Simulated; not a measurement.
Consider this model of amorphous In9Ga9Zn9O36H4.

```
CELL_PARAMETERS angstrom
      9.53756     0.21342    -0.10659
      0.21342     9.42526    -0.35900
     -0.10659    -0.35900     9.08802
ATOMIC_POSITIONS crystal
  In 0.32942 0.35014 0.08228
  In 0.74931 0.75412 0.48633
  In 0.06165 0.74162 0.94421
  In 0.23242 0.01421 0.17409
  In 0.36378 0.32356 0.38325
  In 0.71882 0.28841 0.90693
  In 0.01958 0.41389 0.79067
  In 0.39826 0.63121 0.60354
  In 0.89730 0.11948 0.61305
  Ga 0.25363 0.00698 0.50849
  Ga 0.27861 0.97084 0.82583
  Ga 0.43437 0.71768 0.99454
  Ga 0.58060 0.04786 0.66214
  Ga 0.71102 0.61203 0.81142
  Ga 0.51777 0.07638 0.01661
  Ga 0.71416 0.09785 0.25361
  Ga 0.06741 0.80020 0.63083
  Ga 0.55865 0.56594 0.27900
  Zn 0.22953 0.66300 0.26852
  Zn 0.94414 0.05787 0.96964
  Zn 0.01052 0.21910 0.31272
  Zn 0.72951 0.79620 0.11303
  Zn 0.90546 0.52675 0.14869
  Zn 0.73330 0.37294 0.51629
  Zn 0.98175 0.86996 0.31054
  Zn 0.49162 0.90648 0.32350
  Zn 0.04434 0.50140 0.45594
  O  0.73890 0.09626 0.04222
  O  0.51877 0.10782 0.23234
  O  0.53005 0.71842 0.43202
  O  0.30225 0.10810 0.99949
  O  0.21139 0.15972 0.37690
  O  0.51265 0.63222 0.82178
  O  0.76845 0.90700 0.30197
  O  0.40597 0.59137 0.14196
  O  0.57427 0.40197 0.37350
  O  0.38738 0.38699 0.62861
  O  0.22454 0.42346 0.89008
  O  0.48985 0.98323 0.82274
  O  0.66743 0.23005 0.67643
  O  0.82592 0.48788 0.92660
  O  0.73243 0.57157 0.61428
  O  0.02423 0.40636 0.25313
  O  0.92919 0.21283 0.83855
  O  0.25126 0.54865 0.43839
  O  0.75386 0.93933 0.64407
  O  0.04256 0.69916 0.16134
  O  0.26810 0.82308 0.97278
  O  0.96871 0.35059 0.57434
  O  0.79782 0.77979 0.90246
  O  0.73158 0.62033 0.22040
  O  0.27883 0.86659 0.32595
  O  0.45476 0.03396 0.50744
  O  0.81909 0.19594 0.39474
  O  0.01297 0.03299 0.16932
  O  0.26910 0.83113 0.64355
  O  0.96859 0.70666 0.46661
  O  0.06739 0.62871 0.74062
  O  0.05055 0.92623 0.82025
  O  0.53287 0.86032 0.09608
  O  0.51522 0.27512 0.96626
  O  0.22595 0.12257 0.69713
  O  0.04755 0.96955 0.51007
  H  0.29043 0.41369 0.80624
  H  0.29042 0.20097 0.70470
  H  0.47931 0.34814 0.66231
  H  0.77597 0.85884 0.83701
```

The numbers are results of PBE, scalar-relativistic without spin-orbit coupling (plane waves to 420 eV, PAW), not measurements. Neutral PBE cell, which sets geometry, pressure and energy: sampling: a 2×2×2 Γ-centred mesh; Fermi-Dirac width 0.02 eV; no spin polarisation. The usual formal charges leave 4 electrons over, so the level spacing at the Fermi energy parts defect or band states and needn't be the band gap.

Preparation: random packing, a CHGNet melt and quench, and a DFT relaxation. O atoms were pushed apart under 1.9 Å during the dynamics, to hinder bonds among them. The hot cell started wider than the set density and was brought back towards it in steps. It is the lowest in DFT energy of 2 quenches. It is a model cell: composition and starting density were chosen by hand, and all elements were melted together. No dispersion term was used. Its density started from a set value of 5.76 and ended at 5.76 g/cm³. The quench (nominally 440 K/ps over its main leg) was far faster than any real one, so the model tends to hold more defects than a real film. One small periodic cell is one sample of the glass; other quenches scatter about these values. The volume was held where the preparation left it and the shape relaxed.

Task: Give the pressure, the energy against reference phases and the spacing of the highest filled and lowest empty levels.

Result: 
```yaml
Pressure on a 2×2×2 Γ-centred mesh: 2.96 GPa
Largest force and stress component on that mesh (the relaxation ran on the zone centre alone): 0.31 eV/Å and 3.2 GPa
Energy relative to spinel ZnGa2O4 + bixbyite In2O3 + wurtzite ZnO + H2 gas (lowest mix at this level among the phases computed, not always the ambient ones): 0.145 eV/atom
Level spacing at the Fermi energy on a 2×2×2 Γ-centred mesh (PBE): within the smearing (under twice its width)
```

Task: At PBE and the zone centre, how localised are the states just below and above the Fermi level (participation number: the atoms over which a state spreads)?

Result: The highest filled state is spread over 19.7 atoms' worth, largest on In1, with weights by element (charge in smoothed Voronoi cells) O 0.51, In 0.36, Zn 0.07. The lowest empty state is spread over 18.9 atoms' worth, largest on In8, with weights by element (charge in smoothed Voronoi cells) O 0.54, In 0.34, Zn 0.05.

The spare electrons fill defect levels or the bottom of the conduction band, and the levels at the Fermi energy are partly filled.

Bonds are counted up to In-In 3.12 Å, In-Ga 2.90 Å, In-Zn 2.90 Å, In-O 2.80 Å, In-H 2.08 Å, Ga-Ga 2.68 Å, Ga-Zn 2.68 Å, Ga-O 2.40 Å, Ga-H 1.84 Å, Zn-Zn 2.68 Å, Zn-O 2.42 Å, Zn-H 1.84 Å, O-O 1.58 Å, O-H 1.16 Å, H-H 0.90 Å. Two cations that share two anions don't count as bonded, nor two that share one unless they lie closer than In-In 3.04 Å, In-Ga 2.82 Å, In-Zn 2.82 Å, Ga-Ga 2.61 Å, Ga-Zn 2.61 Å, Zn-Zn 2.61 Å.
